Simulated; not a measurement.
By hand: formation energy of the neutral V_Sn in SnO2 (rutile, P4₂/mnm)

We look at the formation energy of the neutral V_Sn in SnO2 (rutile, P4₂/mnm). Reaction: 24 SnO2 (rutile) → cell A + Sn (white tin).

A: a supercell of 72 sites of SnO2 (rutile, P4₂/mnm) with one empty Sn site amid 6 O; partly filled levels (a metallic host or states in the gap) with PBE; spin state with PBE: parallel moments, net moment 4.0 μB a cell.

Method: PAW, neutral cells at 0 K with nuclei at rest, on structures from PBE. The program runs with its default PAW set. Other levels take these structures. The lattices are those relaxed with PBE, so at other levels the solids can be strained, which adds to the spread. Larger cells are relaxed from a start prepared with the learned potential CHGNet, on a coarser mesh till forces fall under 0.03 eV/Å, which some starts already meet. A dispersion term (D3(BJ), or D4 for r2SCAN) was computed beside these levels and is taken off wherever the name lacks it. Space groups of crystals are read within 0.01 Å. The runs are scalar-relativistic, without spin-orbit coupling. No search over spin orders was made beyond those shown. Mesh and cell size may move defect energies by 0.1 eV or more. The value holds for the reservoirs listed; other chemical potentials shift it.

Total energies of the cells in eV, at zero smearing width. They compare only within one column; the weights balance every element.

| cell | atoms | weight | PBE | PBE+D3(BJ) |
|---|---|---|---|---|
| A: SnO2:V_Sn | 71 | +1 | -165779.41510 | -165793.79418 |
| Sn (white tin) | 2 | +1/2 | -12048.34329 | -12049.08740 |
| SnO2 (rutile) | 72 | −1 | -171815.63342 | -171830.84603 |

PBE: (-165779.41510) + 1/2 × (-12048.34329) − (-171815.63342) = 12.047 eV.

PBE+D3(BJ): (-165793.79418) + 1/2 × (-12049.08740) − (-171830.84603) = 12.508 eV.

What follows from the PBE value: The value above is the Sn-rich limit, with Sn (white tin) as reservoir. The host forms with -1.63 eV/atom at this level, so before it gives way to its other element Δμ(Sn) can go down to -1.63 × 3 = -4.89 eV (other compounds may narrow the range). The defect releases 1 Sn, so the Sn-poor limit is 12.05 + 1 × (-4.89) = 7.16 eV.
